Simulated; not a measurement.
This concerns the energy of the reaction as written. Reaction: 1/3 C6H6 (gas) → cell A. The sign is products less reactants.

Cell A: a sheet of composition C2H2 laid out as a (111) plane of C (diamond, Fd-3m), 4 atoms, hexagonal cell of 2.53 Å (5.5 Å²), symmetry P-3m1, 2.7 Å thick under 16 Å of vacuum, in-plane vectors held at the crystal's; planes from bottom to top: H | C × 2 | H; added, foreign or displaced atoms, above the top plane and below the bottom plane: two times H bound to 1 C at 1.11 Å; a model cell; spin state with PBE: run without spin, k-point mesh 13×13×1.
```
CELL_PARAMETERS angstrom
      2.52549     0.00000     0.00000
     -1.26274     2.18714     0.00000
      0.00000     0.00000    18.66469
ATOMIC_POSITIONS crystal
  C  0.00000 0.00000 0.51232
  C  0.33333 0.66667 0.48768
  H  0.00000 0.00000 0.57176
  H  0.33333 0.66667 0.42824
```

Reference: an isolated C6H6 molecule (singlet) in a box of 15 × 16 × 12 Å.
```xyz
12

C      0.0000     1.3968     0.0000
C      1.2097     0.6984     0.0000
C      1.2097    -0.6984     0.0000
C      0.0000    -1.3968     0.0000
C     -1.2097    -0.6984     0.0000
C     -1.2097     0.6984     0.0000
H      0.0000     2.4874     0.0000
H      2.1542     1.2437     0.0000
H      2.1542    -1.2437     0.0000
H      0.0000    -2.4874     0.0000
H     -2.1542    -1.2437     0.0000
H     -2.1542     1.2437     0.0000
```

Plane-wave PAW calculations with the program, its default PAW set, cutoff 420 eV, 500 eV for r2SCAN. The structures are at rest with PBE, within the held lattices; other levels are single points on them. HSE06 runs on coarser k-point meshes, mended by the PBE difference between the two meshes. Neutral cells; Fermi-Dirac smearing of at most 0.05 eV in the solids, energies taken to zero width. The lattices are those relaxed with PBE or held as stated, so at other levels the solids can be strained, which adds to the spread. A dispersion term (D3(BJ), or D4 for r2SCAN) was computed beside these levels and is taken off wherever the name lacks it. Nuclei at rest; no vibrational terms. The structures are the rest points that the relaxations reached, not proven lowest. No correction for cell size. Cell A has symmetry P-3m1 and got no random move, so less symmetric positions, which may lie lower, weren't tried.

Predict the value from HSE06.

-0.43 eV, for 1/3 C6H6 (gas) → cell A.

How does the value move with the functional?


```csv
Method,value (eV),less HSE06
PBE,-0.28,0.15
r2SCAN,-0.40,0.03
```

The levels span 0.15 eV, from HSE06 (-0.43) to PBE (-0.28).
